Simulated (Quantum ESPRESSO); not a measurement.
## Effort and miss along a sweep of K_POINTS: P2O5 (Fdd2, 14 atoms in the cell)

Cell: a = 8.5619 Å, b = 4.8350 Å, c = 9.1084 Å, α = 67.97°, β = 31.57°, γ = 80.46°.

Level of theory: PBEsol, GBRV 1.5 ultrasoft (PBESOL) pseudopotentials (plane waves; Quantum ESPRESSO 7.5).

Base settings: ecutwfc = 40 Ry; ecutrho = 200 Ry; occupations = fixed; potentials = {P: p_pbesol_v1.5.uspp.F.UPF, O: o_pbesol_v1.2.uspp.F.UPF}; K_POINTS = automatic 3 3 3 0 0 0; nbnd = 44; conv_thr = 1e-10 Ry.

Misses are taken against the tightest run, automatic 8 8 8 0 0 0, which need not be fully converged itself. The energy is the free energy per atom.

The count of work is k-points × plane waves × bands × iterations; it is no time, and leaves out set-up, grids and terms that scale otherwise. Core times come from one kind of shared machine and are given to one figure; runs under 30 s give none.

The starting cell comes from a database of computed structures (which also holds hypothetical and non-ambient phases and stackings), without a prior relaxation at this level. In the base run, with a pressure of about 5 GPa the cell is away from its equilibrium volume at this level.

```csv
K_POINTS,energy less reference (meV/atom),largest difference in the force on any atom (eV/Å),count of work / reference,core time / reference (rough)
automatic 1 1 1 0 0 0,117.02,1.004,0.010,–
automatic 2 2 2 0 0 0,2.98,0.062,0.049,0.06
automatic 3 3 3 0 0 0,0.11,0.004,0.084,0.1
automatic 5 5 5 0 0 0,0.00,0.000,0.28,0.2
automatic 6 6 6 0 0 0,0.00,0.000,0.48,0.4
automatic 8 8 8 0 0 0,0.00,0.000,1.0,1
```

Coarsest setting among those run that, with all tighter ones, holds the energy within 20 meV/atom of the reference: automatic 2 2 2 0 0 0, off by 3.0 meV/atom; it needs 0.049 of the reference's count of work and about 0.06 of the reference's time.

The step from automatic 2 2 2 0 0 0 to automatic 5 5 5 0 0 0: it takes the miss in the energy from 3.0 to 0.00 meV/atom, for 5.8 times the count of work and roughly 4 times the time.
